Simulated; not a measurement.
A working input for CeAg₂ (Imma, 6 atoms in the cell) (DFT, PBEsol, plane waves, PAW files made with PBE):

Input:
```yaml
# CeAg2
crystal:
  lattice:
    - [-2.544346, 3.336850, 4.375933]
    - [2.544346, -3.336850, 4.375933]
    - [2.544346, 3.336850, -4.375933]
  atoms:
    - { symbol: Ce, position: [0.731950, 0.481950, 0.250000], spin: 1.0 }
    - { symbol: Ce, position: [0.268050, 0.518050, 0.750000], spin: 1.0 }
    - { symbol: Ag, position: [0.852680, 0.833530, 0.019150] }
    - { symbol: Ag, position: [0.147320, 0.166470, 0.980850] }
    - { symbol: Ag, position: [0.314380, 0.833530, 0.480850] }
    - { symbol: Ag, position: [0.685620, 0.166470, 0.519150] }
basis:
  ecutwfc: 420.0
kpoints:
  mp_grid: { grid: [9, 9, 9] }
hamiltonian:
  xc: pbesol
  pseudopotentials: { paw: { folder: ./paw }, kind: paw }
magnetization:
  spin_polarized: true
scf:
  occupations: { method: fermi_dirac, width: 0.05 }
output:
  forces: true
  eigenvalues: true
  stress: true
```

The run converged in 14 iterations: free energy E − TS (on the zero of these files) -43059.5087 eV; Fermi level (on the code's own zero) 13.01 eV; pressure -8.10 GPa; largest force (vector length) 0.139 eV/Å; size of the cell's spin moment 2.83 μB. Each of these slips is then made, one at a time:

(1)
```diff
+  convergence: { dr2_threshold: 1.0e-01 eV }
```

(2)
```diff
-    - { symbol: Ce, position: [0.731950, 0.481950, 0.250000], spin: 1.0 }
+    - { symbol: ce, position: [0.731950, 0.481950, 0.250000], spin: 1.0 }
```

(3)
```diff
-  mp_grid: { grid: [9, 9, 9] }
+  mp_grid: { grid: [1, 1, 1] }
```

### Question
Predict the outcome of each change.

### Answer

(1) A convergence threshold that is too loose. The run converged in 7 iterations without an error; against the sound input the free energy goes up by 1.4 meV/atom, the pressure goes from -8.10 to -7.97 GPa, the largest force goes from 0.139 to 0.133 eV/Å and the size of the net moment moves little (0.47 to 0.48 μB/atom).

(2) A mistyped element symbol. The program stopped before any SCF iteration.
```
Error: YAML parse error: error: line 8 column 17: `ce` is not an element symbol (H … Og, case-exact)
  --> <input>:8:17
   |
 6 |     - [2.544346, 3.336850, -4.375933]
 7 |   atoms:
 8 |     - { symbol: ce, position: [0.731950, 0.481950, 0.250000], spin: 1.0 }
   |                 ^ `ce` is not an element symbol (H … Og, case-exact)
 9 |     - { sy [...]
```

(3) A single k-point for a small metallic cell. The run converged in 31 iterations without an error; against the sound input the free energy goes up by 294 meV/atom, the pressure goes from -8.10 to -9.74 GPa, the largest force goes from 0.139 to 0.891 eV/Å and the size of the net moment goes from 0.47 to 1.25 μB/atom.

The starting cell comes from a database of computed structures (which also holds hypothetical and non-ambient phases and stackings), without a prior relaxation at this level. Its lattice was rescaled by a random factor within 2.5 % of one. The magnetic order is the one reached from the typed start; others were not searched systematically. With U or open f shells several self-consistent states can exist. The f electrons are in the valence without U or exact exchange, which can misplace them near the Fermi level. Spin-orbit terms, which matter for f shells, are left out. In the base run, with a pressure of about -8 GPa the cell is away from its equilibrium volume at this level. The program's pressure includes its estimate of the finite-basis (Pulay) stress.

Left out of this page: 4 runs of the series with a known weakness of the program.
